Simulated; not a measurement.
Base system: VN in the rock salt structure (space group Fm-3m, No. 225; ferromagnetic; relaxed with 0.1 eV smearing).

```
VN
1.0
    0.00000     2.05816     2.05816
    2.05816     0.00000     2.05816
    2.05816     2.05816     0.00000
N V
1 1
Cartesian
  0.00000   0.00000   0.00000
  2.05816   2.05816   2.05816
```

Cartesian axes are those of the cell as printed.

All numbers come from r2SCAN, no spin-orbit coupling.

Modification: the cell is stretched by 1.66 % along x with no lateral relaxation; the atoms relax in the strained cell.

**Question.** Predict the stress tensor and what it implies for the stiffness.

**Answer.** Stress of the strained cell less that of the base (GPa, compression positive):
```
   -6.1     0.0     0.0
    0.0    -0.8     0.0
    0.0     0.0    -0.8
```

Then −Δσ_ii/ε with ε = 0.0166 gives secant stiffness values (nonlinear terms included at this strain): C11 ≈ 368 GPa, C12 ≈ 46 GPa and C13 ≈ 46 GPa.

The magnetic state is the one reached from the starting moments; the real material's order can differ, and small cells can't hold many antiferromagnetic ones. Whether these cells are dynamically stable was not tested.
